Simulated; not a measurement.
An input (PBE, PAW, 420 eV (scalar-relativistic without spin-orbit coupling), earlier PAW set):

Input:
```yaml
crystal:
  lattice:
    - [2.7653067381, 0, 0]
    - [-0.9217689127, 2.6071561954, 0]
    - [0.9217689127, 1.3035780977, 2.2239988973]
  atoms:
    - { symbol: Mo, position: [0, 0, 0] }
basis: { ecutwfc: 420, ecutrho_ratio: 4, xc_grid: 2, fft_grid_basis: typed }
kpoints: { mp_grid: { grid: [29, 29, 29] } }
hamiltonian:
  xc: pbe
  dispersion: none
  pseudopotentials: { paw: { folder: ./paw }, kind: paw }
scf: { occupations: { method: fermi_dirac, width: 0.1 } }
relax: { f_tol: 0.005, max_steps: 50, cell: { stress_tol: 0.01, fix: [a, b, gamma] } }
output: { forces: true, stress: true }
checkpoint: { write: state.ck, write_every: 1000 }
```

**Question.** Which symmetry and how many k-points will the program report, and about how many plane waves at Γ?

**Answer.** Space group Fmmm (ITA 69) with 8 operations, k-points 3375 of 24389, and 321 plane waves at Γ.

**Question.** And the final pressure?

**Answer.** -2.72 GPa (compression positive).

The cells carry an imposed strain or load. No phonon test of stability was made. The final runs are not spin-polarised. The cell was made from Mo in the bcc (W type) structure (space group Im-3m, No. 229) by this change: biaxial strain +1.01 %, plane normal [110], relaxed out of plane.
